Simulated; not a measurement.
Starting geometry of a relaxation of a model of amorphous Si48N72 on silicon (001), as a machine-learned potential (CHGNet) left it. It is a model cell: composition and starting density were chosen by hand.

```
CELL_PARAMETERS angstrom
     10.94000     0.00000     0.00000
      0.00000    10.94000     0.00000
      0.00000     0.00000    25.00029
ATOMIC_POSITIONS crystal
  Si 0.98282 0.01365 0.99063
  Si 0.22000 0.16149 0.98668
  Si 0.99085 0.53438 0.01322
  Si 0.28037 0.75517 0.01558
  Si 0.50891 0.99404 0.01031
  Si 0.78562 0.23171 0.99564
  Si 0.55836 0.46856 0.01587
  Si 0.83086 0.77686 0.98816
  Si 0.14689 0.14641 0.07895
  Si 0.31668 0.38135 0.05295
  Si 0.13082 0.63705 0.06624
  Si 0.39100 0.88207 0.07060
  Si 0.63871 0.12926 0.05711
  Si 0.88754 0.37815 0.05805
  Si 0.65153 0.64036 0.07050
  Si 0.85598 0.85408 0.08053
  Si 0.99936 0.25881 0.12107
  Si 0.26070 0.00514 0.12482
  Si 0.00733 0.75129 0.12547
  Si 0.24282 0.50308 0.12003
  Si 0.52324 0.26000 0.11095
  Si 0.74836 0.00740 0.12097
  Si 0.50820 0.74806 0.12280
  Si 0.76273 0.50007 0.11985
  Si 0.12440 0.37900 0.17681
  Si 0.38412 0.13663 0.17551
  Si 0.12750 0.88357 0.17706
  Si 0.37763 0.62236 0.17387
  Si 0.63495 0.37599 0.17337
  Si 0.87575 0.12941 0.17579
  Si 0.62590 0.88085 0.17720
  Si 0.87842 0.62673 0.17681
  Si 0.99811 0.00497 0.23177
  Si 0.25305 0.25440 0.23124
  Si 0.99911 0.50263 0.23149
  Si 0.25311 0.75419 0.22814
  Si 0.50356 0.00916 0.23138
  Si 0.75038 0.25117 0.23139
  Si 0.50316 0.49648 0.22793
  Si 0.74883 0.75028 0.23075
  Si 0.12294 0.13068 0.28678
  Si 0.38187 0.37566 0.28585
  Si 0.12534 0.63286 0.28250
  Si 0.37331 0.88297 0.28256
  Si 0.62737 0.12977 0.28961
  Si 0.86737 0.38167 0.28515
  Si 0.62149 0.62316 0.28422
  Si 0.87026 0.87696 0.28574
  Si 0.99036 0.26860 0.34231
  Si 0.25306 0.00525 0.33968
  Si 0.00283 0.75699 0.33811
  Si 0.24822 0.50365 0.33450
  Si 0.51018 0.25983 0.34644
  Si 0.74023 0.99135 0.34330
  Si 0.48808 0.74696 0.33408
  Si 0.73877 0.49873 0.34333
  Si 0.11810 0.39645 0.38863
  Si 0.37290 0.13533 0.39276
  Si 0.13075 0.88449 0.39653
  Si 0.35363 0.63607 0.39019
  Si 0.62735 0.38305 0.40919
  Si 0.91079 0.07632 0.38403
  Si 0.60987 0.85782 0.39004
  Si 0.89706 0.60414 0.38561
  Si 0.05734 0.04769 0.44841
  Si 0.20031 0.31382 0.47213
  Si 0.98587 0.46912 0.48430
  Si 0.21950 0.73717 0.44918
  Si 0.46559 0.02531 0.45994
  Si 0.79053 0.25473 0.45014
  Si 0.46411 0.54050 0.45467
  Si 0.82298 0.69475 0.46081
  Si 0.23103 0.47539 0.78223
  Si 0.84125 0.96867 0.50201
  Si 0.16678 0.71252 0.83618
  Si 0.57755 0.79675 0.79372
  Si 0.18919 0.40221 0.94543
  Si 0.02392 0.17401 0.52856
  Si 0.34328 0.22337 0.77551
  Si 0.66394 0.09878 0.53298
  Si 0.84211 0.00075 0.91968
  Si 0.98921 0.60694 0.91892
  Si 0.18673 0.21825 0.70997
  Si 0.14941 0.14481 0.59854
  Si 0.68226 0.78863 0.55255
  Si 0.21673 0.98623 0.78808
  Si 0.62184 0.55271 0.73114
  Si 0.84276 0.83048 0.77667
  Si 0.06821 0.66746 0.63599
  Si 0.58258 0.35733 0.93513
  Si 0.77443 0.08096 0.80785
  Si 0.96037 0.56031 0.80865
  Si 0.39807 0.61343 0.79893
  Si 0.34933 0.01704 0.95186
  Si 0.94864 0.07302 0.71837
  Si 0.39971 0.72950 0.59446
  Si 0.44431 0.89447 0.69690
  Si 0.67800 0.87044 0.87838
  Si 0.53144 0.73189 0.48534
  Si 0.62413 0.29299 0.62261
  Si 0.78467 0.57859 0.62751
  Si 0.39696 0.56998 0.98269
  Si 0.29957 0.49159 0.51543
  Si 0.92501 0.71814 0.54377
  Si 0.15569 0.92741 0.68885
  Si 0.61098 0.26981 0.74922
  Si 0.40400 0.21737 0.54776
  Si 0.27704 0.72900 0.70729
  Si 0.11521 0.88472 0.89361
  Si 0.76727 0.42419 0.88521
  Si 0.82721 0.33566 0.74888
  Si 0.38651 0.79389 0.89550
  Si 0.31086 0.98202 0.59935
  Si 0.33476 0.17361 0.89285
  Si 0.45387 0.15856 0.66260
  Si 0.97120 0.27188 0.64100
  Si 0.20998 0.73629 0.53939
  Si 0.87993 0.59650 0.71795
  Si 0.82893 0.31963 0.57114
  Si 0.47924 0.37568 0.84457
  N  0.48616 0.27735 0.78916
  N  0.00221 0.97337 0.91965
  N  0.71076 0.21135 0.57778
  N  0.74056 0.31601 0.93614
  N  0.13430 0.87520 0.82194
  N  0.88611 0.53828 0.86913
  N  0.28747 0.89475 0.73248
  N  0.24709 0.24405 0.04393
  N  0.53134 0.74709 0.55892
  N  0.52778 0.83362 0.86467
  N  0.75564 0.10895 0.47727
  N  0.13246 0.25638 0.64915
  N  0.29368 0.10969 0.82044
  N  0.30541 0.84352 0.56898
  N  0.30174 0.60973 0.56598
  N  0.51940 0.87892 0.44962
  N  0.13730 0.44344 0.50489
  N  0.91202 0.46601 0.75824
  N  0.85871 0.10630 0.96960
  N  0.29928 0.59826 0.74313
  N  0.39945 0.75388 0.66446
  N  0.89565 0.82078 0.49148
  N  0.73154 0.62037 0.69300
  N  0.54708 0.63974 0.77927
  N  0.33981 0.17596 0.70958
  N  0.68271 0.71292 0.48903
  N  0.06570 0.73138 0.57397
  N  0.32440 0.71340 0.84161
  N  0.29191 0.11969 0.56842
  N  0.76809 0.85665 0.93376
  N  0.92450 0.69716 0.76825
  N  0.74929 0.75185 0.04566
  N  0.21245 0.32512 0.76229
  N  0.94168 0.58778 0.65519
  N  0.71630 0.94802 0.54949
  N  0.05930 0.48333 0.95049
  N  0.88511 0.22564 0.39457
  N  0.47042 0.26296 0.60764
  N  0.16845 0.99894 0.63080
  N  0.45363 0.28111 0.89818
  N  0.11733 0.56628 0.81225
  N  0.43696 0.00230 0.64494
  N  0.11099 0.06476 0.73846
  N  0.90864 0.23476 0.70851
  N  0.29394 0.45550 0.98920
  N  0.92517 0.88640 0.01985
  N  0.88181 0.33691 0.50351
  N  0.27458 0.90546 0.91071
  N  0.99821 0.48715 0.41455
  N  0.61192 0.44556 0.87103
  N  0.13124 0.76522 0.68285
  N  0.72794 0.43227 0.60760
  N  0.20098 0.25105 0.92625
  N  0.90803 0.64500 0.97311
  N  0.47308 0.36748 0.06289
  N  0.98143 0.02985 0.51068
  N  0.59655 0.21207 0.68552
  N  0.37800 0.70962 0.95508
  N  0.67790 0.40909 0.73980
  N  0.79259 0.70975 0.58855
  N  0.73874 0.02570 0.86812
  N  0.36233 0.47181 0.82380
  N  0.33493 0.33202 0.51249
  N  0.90719 0.59282 0.50524
  N  0.50984 0.11396 0.51569
  N  0.12809 0.17986 0.47480
  N  0.72687 0.79961 0.81900
  N  0.87206 0.98742 0.77143
  N  0.55077 0.89140 0.74361
  N  0.10066 0.08674 0.01660
  N  0.74238 0.22226 0.78607
  N  0.08171 0.72411 0.89452
```

Calculation: PBE, scalar-relativistic without spin-orbit coupling (plane waves to 420 eV, PAW). Sampling: the zone centre alone; Fermi-Dirac width 0.05 eV; no spin polarisation. The cell may change along c alone.

Cut-offs for bonds: Si-Si 2.60 Å, Si-N 2.20 Å, N-N 1.70 Å. Two cations that share two anions don't count as bonded, nor two that share one unless they lie closer than Si-Si 2.38 Å.

**Question.** What does the relaxation do?

**Answer.** The energy falls by 46 meV/atom in 18 steps, and the largest force component goes from 2.26 to 0.027 eV/Å. Self-consistency was reached. The volume changes by -0.9 %, to 2965.0 Å³ (the energy change holds a step of up to some meV/atom where a fresh plane-wave basis is taken at the new cell). Stress components of up to 2.1 GPa stay. Mean coordination at one set of cut-offs (Si counts both Si and N neighbours; crystal and film together): Si 3.84 to 3.92, N 3.01 to 3.00. A later run seeded with moments kept them.

**Question.** Which 12 atoms move most, and how (Å, apart from the cell's own change and a common shift)?

**Answer.** 
```
atom      dx     dy     dz
-----  -----  -----  -----
Si66    0.40  -0.41  -0.57
Si116  -0.28  -0.54   0.42
Si63   -0.49   0.51  -0.01
Si110   0.17  -0.23  -0.49
Si111   0.01   0.04   0.51
N163    0.02   0.37   0.31
N191   -0.36  -0.32   0.00
Si68   -0.21  -0.41  -0.13
Si105  -0.44  -0.14  -0.03
N164   -0.03  -0.07   0.46
Si91   -0.31  -0.27  -0.14
Si5     0.25  -0.28  -0.23
```
